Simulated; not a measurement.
Base system: SiSe$_{2}$ (space group Ibam, No. 72; a = 6.241 Å, b = 9.999 Å, c = 5.878 Å; made of chains). Axes: x, y, z lie along a, b, c of the conventional cell.

Calculations: DFT with r2SCAN, PAW potentials and a 500 eV plane-wave cutoff, no SOC.

Before the change:

The shortest interatomic distance is 2.284 Å.

Perturbation: uniaxial strain ε_zz = −2.04 %, all other strain components held at zero, atoms relaxed at fixed cell.

Q: How does this affect the energy relative to the base?

A: The energy grows by 3.7 meV/atom.

Q: Predict the new shortest interatomic distance.

A: The shortest interatomic distance falls by 0.007 Å (2.284 Å → 2.277 Å).

Whether these cells are dynamically stable was not tested. No dispersion term is included, though the crystal is made of layers, chains or molecules, so its spacings can come out too wide.
